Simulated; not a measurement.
## Convergence study of zone-centre phonons against the mesh for AlB₂ (P6/mmm, 3 atoms in the cell)

```xyz
3
Lattice="1.5005 -2.5989 0.0000 1.5005 2.5989 0.0000 0.0000 0.0000 3.2502" Properties=species:S:1:pos:R:3 pbc="T T T"
Al     0.0000     0.0000     0.0000
B      1.5005     0.8663     1.6251
B      1.5005    -0.8663     1.6251
```

Computed with PBEsol, PAW files made with PBE (plane waves).

Base settings: basis.ecutwfc = 30.9 Ry; kpoints.mp_grid.grid = 13 13 10; hamiltonian.xc = pbesol; hamiltonian.pseudopotentials = {kind: paw} (the program's default PAW files); scf.occupations.method = gaussian; scf.occupations.width = 0.0073 Ry.

In this ladder: phonons.method = dfpt.

Frequencies are those of the unrelaxed cell, without the LO-TO term of polar crystals.

Only quantities that move along the ladder and can be compared are tabulated.

Core times come from one kind of shared machine, to one figure; runs under 30 s give none.

The starting cell has typed, rounded lattice constants, without a prior relaxation at this level. Its lattice was rescaled by up to half a per cent.

| kpoints.mp_grid.grid | highest zone-centre frequency (cm⁻¹) | lowest optical frequency (cm⁻¹) | core time / last (rough) |
|---|---|---|---|
| 4 4 3 | 1020.1 | 302.9 | – |
| 4 4 4 | 1003.5 | 291.9 | – |
| 5 5 4 | 1015.9 | 299.6 | – |
| 6 6 5 | 997.1 | 304.5 | – |
| 8 8 6 | 998.6 | 300.1 | – |
| 10 10 8 | 954.1 | 300.4 | – |
| 12 12 10 | 960.2 | 301.9 | – |
| 15 15 12 | 982.6 | 301.6 | – |
| 19 19 15 | 986.1 | 301.5 | 0.2 |
| 23 23 19 | 968.6 | 301.3 | 0.4 |
| 29 29 23 | 976.8 | 301.5 | 1 |

Coarsest kpoints.mp_grid.grid that holds the lowest optical frequency within 5 cm⁻¹ of the last step, with all finer ones: 5 5 4; the step before is off by 9.6 cm⁻¹.

Coarsest kpoints.mp_grid.grid that holds the highest zone-centre frequency within 5 cm⁻¹: not settled: the last two steps still differ by 8.1 cm⁻¹, over half the tolerance, so the ladder does not show it.

Two neighbours can agree and both be off: 6 6 5 and 8 8 6 differ by 1.6 cm⁻¹ in the highest zone-centre frequency, yet lie about 22 cm⁻¹ from the last step.

Keys are those of the program.
